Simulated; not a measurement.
N on the 1x1 (111) surface of fcc Au (the real clean face reconstructs), one in a 1x1 cell, energies for each (7.5 Å²). Energies are against ½ N2(g), without zero-point or thermal terms; each row is named by its start.

Computed with PBE (plane waves to 420 eV, PAW).

### Question
Which site binds most strongly?
A) top Au
B) hollow Au-Au-Au over Au at depth 4.8 Å
C) hollow Au-Au-Au over Au at depth 2.4 Å

### Answer
B, hollow Au-Au-Au over Au at depth 4.8 Å. Adsorption energies: hollow Au-Au-Au over Au at depth 4.8 Å 3.69 eV; hollow Au-Au-Au over Au at depth 2.4 Å 3.85 eV; top Au 4.43 eV.
